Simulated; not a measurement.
Base system: SnS2 in the CdI2 type structure (space group P-3m1, No. 164; a = 3.669 Å, c = 5.808 Å; layered, stacked along the Cartesian z axis).

Calculations: PBE-D3(BJ) (plane waves to 420 eV, PAW, without spin-orbit coupling), earlier PAW set.

Base values:

- Band gap: 1.27 eV
- Volume per atom: 22.57 Å³

The change: the layers are restacked (one layer a cell, next layer shifted by a/√3 one way, start R-3m; a/√3 is a third of the long diagonal of a hexagonal layer's cell, and shifts in brackets are in units of the in-plane vectors) and relaxed.

Starting cell:

```
CELL_PARAMETERS angstrom
     -1.83473    -3.17784     0.00000
     -3.66945     0.00000     0.00000
     -1.83473    -1.05928    -5.80763
ATOMIC_POSITIONS crystal
  S  0.33333 0.33333 0.00000
  Sn 0.08485 0.08485 0.74545
  S  0.83637 0.83637 0.49090
```

**Question.** What happens to the band gap?

**Answer.** The band gap drops by 0.337 eV, from 1.27 eV to 0.94 eV.

**Question.** Estimate the effect on the volume per atom.

**Answer.** The volume per atom increases by 0.384 Å³ (22.57 Å³ → 22.96 Å³).

Whether these cells are dynamically stable was not tested.

The program is an electronic-structure code.
